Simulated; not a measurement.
A 64-atom cell of N on the As site in zinc-blende BAs, charge 0, off equilibrium (a step of a relaxation). Computed with PBE, PAW (plane waves to 420 eV). 2×2×2 shifted k-points, no spin polarisation. The relaxation began from host sites, with small random moves. Other starts of this defect can end lower.

```
64
Lattice="9.619 0.000 0.000 0.000 0.000 -9.619 0.000 9.619 0.000" Properties=species:S:1:pos:R:3 pbc="T T T"
B     -0.002     0.001     0.002
B      0.186     2.590    -2.222
B      2.222     2.590    -0.186
B      2.410     0.001    -2.410
N      1.204     3.608    -1.204
As     1.222     1.255    -3.557
As     3.557     1.255    -1.222
As     3.557     3.591    -3.557
B      0.186     4.627    -0.186
B     -0.002     7.216    -2.410
B      2.410     7.216     0.002
B      2.222     4.627    -2.222
As     1.204     8.418    -1.204
As     1.186     5.962    -3.557
As     3.557     5.962    -1.186
As     3.606     8.413    -3.606
B     -0.002     0.027    -4.786
B     -0.002     2.403    -7.215
B      2.410     2.403    -4.812
B      2.409     0.027    -7.241
As     1.204     3.608    -6.013
As     1.186     1.255    -8.470
As     3.606     1.206    -6.018
As     3.557     3.626    -8.470
B     -0.002     4.814    -4.812
B     -0.002     7.190    -7.241
B      2.409     7.190    -4.786
B      2.410     4.814    -7.215
As     1.204     8.418    -6.013
As     1.222     5.962    -8.470
As     3.606     6.011    -6.009
As     3.606     8.423    -8.421
B      4.785     0.027     0.001
B      4.811     2.403    -2.410
B      7.215     2.403     0.002
B      7.241     0.027    -2.409
As     6.013     3.608    -1.204
As     6.018     1.206    -3.606
As     8.469     1.255    -1.186
As     8.469     3.626    -3.557
B      4.811     4.814     0.002
B      4.785     7.190    -2.409
B      7.241     7.190     0.001
B      7.215     4.814    -2.410
As     6.013     8.418    -1.204
As     6.008     6.011    -3.606
As     8.469     5.962    -1.222
As     8.420     8.423    -3.606
B      4.812     0.000    -4.812
B      4.785     2.403    -7.241
B      7.241     2.403    -4.786
B      7.214     0.000    -7.215
As     6.013     3.608    -6.013
As     6.008     1.206    -8.421
As     8.420     1.206    -6.009
As     8.469     3.591    -8.470
B      4.785     4.814    -4.785
B      4.812     7.217    -7.215
B      7.214     7.217    -4.812
B      7.241     4.814    -7.241
As     6.013     8.418    -6.013
As     6.018     6.011    -8.421
As     8.420     6.011    -6.018
As     8.420     8.413    -8.421
```

Task: Which atoms (counted from 1) feel the largest forces, and how much energy is released by the end of this relaxation?

Result: 
| atom | Fx | Fy | Fz | size (eV/Å) |
|---|---|---|---|---|
| B2 | 0.22 | 0.22 | 0.22 | 0.38 |
| B3 | -0.22 | 0.22 | -0.22 | 0.38 |
| B9 | 0.22 | -0.22 | -0.22 | 0.38 |
| B12 | -0.22 | -0.22 | 0.22 | 0.38 |
Relaxation lowers the energy by 0.024 eV.
